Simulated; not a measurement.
## A computed series for Mg2Ge: response to strain

Take Mg₂Ge in the anti-fluorite structure (space group Fm-3m, No. 225; a = 6.421 Å) as the base. Axes: x, y, z lie along the cube axes.

Strains are applied to the cell and any free atomic positions relax; under biaxial strain the out-of-plane vector relaxes too.

Calculations: Kohn–Sham DFT with the PBE functional, run with PAW and 420 eV plane waves, no spin-orbit coupling.

Candidates:
(a) biaxial strain +0.83 %, plane normal [111], relaxed out of plane
(b) biaxial strain −1.25 %, plane normal [111], relaxed out of plane
(c) biaxial strain +0.42 %, plane normal [111], relaxed out of plane

Notes on the quantities. in-plane stress: mean in-plane stress (compression positive).

Problem. Order them by in-plane stress, highest first.

Solution. (b) biaxial strain −1.25 %, plane normal [111], relaxed out of plane (+1.6 GPa), (c) biaxial strain +0.42 %, plane normal [111], relaxed out of plane (-0.5 GPa), (a) biaxial strain +0.83 %, plane normal [111], relaxed out of plane (-0.9 GPa)

No phonon test of stability was made.
